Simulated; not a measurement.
# AgI, carrier doping

The reference is AgI (space group P6_3mc, No. 186; a = 4.435 Å, c = 14.611 Å; I–Ag–Ag–I layers stacked along the Cartesian z axis). This is not the common wurtzite β-AgI, which has the same space group.

Carriers are added at fixed cell with a uniform background; the Fermi–Dirac width is that of 300 K.

Method: Kohn–Sham DFT with the PBE-D3(BJ) functional, run with PAW and 420 eV plane waves, no spin-orbit coupling.

Notes on the quantities. Fermi level from band edge: Fermi level relative to the doped band's edge (positive inside the band; to 0.05 eV).

| case | gap between the host's bands | Fermi level from band edge | gap character | largest internal atomic displacement |
|---|---|---|---|---|
| undoped | 1.45 eV | – | direct at Γ | – |
| electrons 5.0×10^21 cm⁻³ | 1.08 eV | +1.40 eV | – | 0.161 Å |
| electrons 7.0×10^21 cm⁻³ | 0.91 eV | +1.50 eV | indirect, k = (0, 0.167, 0) in the run's primitive reciprocal basis → Γ | 0.223 Å |
| holes 5.0×10^21 cm⁻³ | 1.66 eV | +0.25 eV | direct at Γ | 0.048 Å |
| holes 7.0×10^21 cm⁻³ | 1.75 eV | +0.35 eV | direct at Γ | 0.060 Å |

Charged cell with a jellium background: band edges are those of the host's band count, energies are not comparable with the neutral cell, and many-body gap narrowing is missing. With I present, leaving out spin-orbit coupling can change the band edges. Whether these cells are dynamically stable was not tested.
